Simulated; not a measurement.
**Pressure series in SnTe**

Start from SnTe in the rock salt structure (space group Fm-3m, No. 225).

```yaml
crystal:
  lattice:
    - [0.00000, 3.18483, 3.18483]
    - [3.18483, 0.00000, 3.18483]
    - [3.18483, 3.18483, 0.00000]
  atoms:
    - { symbol: Sn, position: [0.00000, 0.00000, 0.00000] }
    - { symbol: Te, position: [0.50000, 0.50000, 0.50000] }
```

Cell and atoms are relaxed at each pressure.

Computed with r2SCAN, PAW, 500 eV (no spin-orbit coupling).

```
change             shortest interatomic distance  band gap
-----------------  -----------------------------  --------
base                                  6.018 bohr   0.13 eV
pressure −2 GPa                       6.121 bohr   0.28 eV
pressure −1 GPa                       6.067 bohr       ___
pressure 0.9 GPa                      5.980 bohr   0.07 eV
pressure 2.1 GPa                             ___      zero
pressure 9 GPa                        5.729 bohr      zero
pressure 15 GPa                       5.604 bohr      zero
pressure 22.5 GPa                     5.481 bohr      zero
pressure 30 GPa                       5.387 bohr      zero
```

Task: What belongs in the blanks?

Result: 
- pressure −1 GPa, band gap: 0.20 eV
- pressure 2.1 GPa, shortest interatomic distance: 5.932 bohr

Spin-orbit coupling, missing from the scalar runs, can matter with Te. Load acts through the strain it causes; cell and atoms are relaxed under it. Stability against distortions was not tested. Competing high-pressure phases were not computed. The final runs are not spin-polarised. The zero or small gap of SnTe can change with the level of theory.
